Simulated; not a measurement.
Band structure of a (001) slab of KMg6Ga (cut from a parent of space group no. 38; 16 atoms in the cell).

```
CELL_PARAMETERS angstrom
      5.25502     0.00000     0.00000
      0.00000     7.00749     0.00000
      0.00000     0.00000    26.66660
ATOMIC_POSITIONS crystal
  K  0.00000 0.50000 0.52302
  K  0.00000 0.00000 0.30304
  Mg 0.00000 0.26114 0.63178
  Mg 0.00000 0.73886 0.63178
  Mg 0.00000 0.50000 0.30000
  Mg 0.50000 0.27329 0.70000
  Mg 0.50000 0.72671 0.70000
  Mg 0.50000 0.50000 0.37458
  Mg 0.00000 0.76114 0.41180
  Mg 0.00000 0.23886 0.41180
  Mg 0.00000 0.00000 0.51999
  Mg 0.50000 0.77329 0.48001
  Mg 0.50000 0.22671 0.48001
  Mg 0.50000 0.00000 0.59457
  Ga 0.50000 0.50000 0.60244
  Ga 0.50000 0.00000 0.38245
```

Method of the run: PBEsol, default PAW files made with PBE (plane waves).

Settings: kpoints.mp_grid.grid = 4 3 1; hamiltonian.xc = pbesol; hamiltonian.pseudopotentials = {kind: paw} (the program's default PAW files); scf.occupations.method = cold; scf.occupations.width = 0.05 eV; kpoints.band_path.npoints = 10; efield.axis = 3; efield.dipole_correction = true.

The starting cell comes from a database of computed structures (which also holds hypothetical and non-ambient phases and stackings), without a prior relaxation at this level. The slab is cut from that crystal, and its faces are unrelaxed. Its lattice was rescaled in the plane by a random factor within 2.5 % of one.

Levels in eV from the Fermi level, bands 78 to 85:
| point | 78 | 79 | 80 | 81 | 82 | 83 | 84 | 85 |
|---|---|---|---|---|---|---|---|---|
| Γ | -0.78 | -0.76 | -0.43 | -0.10 | -0.04 | 0.24 | 0.60 | 0.90 |
| X | -1.50 | -1.17 | -0.91 | -0.76 | -0.51 | -0.33 | -0.15 | 0.00 |
| S | -1.48 | -1.16 | -0.84 | -0.19 | -0.04 | 0.31 | 0.45 | 0.55 |
| Y | -0.47 | -0.34 | -0.27 | 0.28 | 0.31 | 0.38 | 0.40 | 0.53 |

Bands cross the Fermi level along this path, so the cell is metallic at this level.

Keys are those of the program.
